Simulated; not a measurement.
```xyz
12
Lattice="3.1842 0.0000 0.0000 -1.5921 2.7576 0.0000 0.0000 0.0000 31.2707" Properties=species:S:1:pos:R:3 pbc="T T T"
Cd     0.0000     0.0000     0.0000
Cd     0.0000     1.8384     2.6065
Cd     0.0000     3.6768     5.2118
Cd     0.0000     0.0000     7.8177
Cd     0.0000     1.8384    10.4235
Cd     0.0000     3.6768    13.0288
Cd     0.0000     0.0000    15.6353
Cd     0.0000     3.6768    18.2419
Cd     0.0000     1.8384    20.8472
Cd     0.0000     0.0000    23.4530
Cd     0.0000     3.6768    26.0589
Cd     0.0000     1.8384    28.6642
```

These are PBE (plane waves to 420 eV, PAW) values and carry that method's errors. Scalar-relativistic, without spin–orbit coupling. Its k-point mesh 27×27×4, Fermi–Dirac width 0.1 eV.

Question: This stack holds a planar fault. Which, and at what energy?

Answer: 2 × twin boundary in 3C of Cd (in a parent form that need not be the stable one), layers hccccchccccc; about 15 mJ/m² each.
